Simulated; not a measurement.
PBE against r2SCAN: KF, K vacancy

Consider a 16-atom supercell of KF in the rock salt structure (space group Fm-3m, No. 225; a = 5.4208 Å) at its relaxed geometry.

(Cell as relaxed with PBE.)

Levels (PAW, earlier PAW set): PBE (420 eV, without spin-orbit coupling); r2SCAN (500 eV, no spin-orbit coupling).

Each level relaxes its own structure.

Now apply this change: a neutral K vacancy, atoms relaxed at fixed cell, starting from a slightly rattled geometry.

| quantity | PBE | r2SCAN |
|---|---|---|
| pressure | 0.4 GPa | ___ |
| largest displacement of a host atom from its site in the perfect cell | 0.16 Å | ___ |

Q: What does r2SCAN give?

A: 
- pressure, r2SCAN: 0.4 GPa
- largest displacement of a host atom from its site in the perfect cell, r2SCAN: 0.15 Å

The two agree on the pressure. Neither level is exact; r2SCAN is the comparison here, not a measurement.

Other magnetic orders, which the real material may have, were not ruled out. The cell is small, so the values are those of an ordered compound at a high defect concentration; dilute-limit values will differ. The mesh was chosen for an insulator and is coarse for the gapless case.
